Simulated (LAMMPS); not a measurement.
Molecular dynamics of SiC (zinc blende), 1000 atoms, at 1740 K and 5 GPa, heated as the crystal.

Method: classical MD, pair style tersoff, file SiCGe.tersoff (SiCGe.tersoff-Si(D)-C); code LAMMPS.

```csv
angle (°),"probability per degree, C-Si-C"
88.50,0.0000
91.50,0.0001
94.50,0.0004
97.50,0.0028
100.5,0.0129
103.5,0.0377
106.5,0.0718
109.5,0.0890
112.5,0.0693
115.5,0.0348
118.5,0.0118
121.5,0.0023
124.5,0.0003
127.5,0.0000
```

The data show:
- state found: crystal; no diffusion seen in 30 ps
- most common C-Si-C angle: in the 3° bin centred on 109.5° (mean of all 109°)

Caution: a run this short can hold a crystal over, or a liquid under, the potential's melting point.
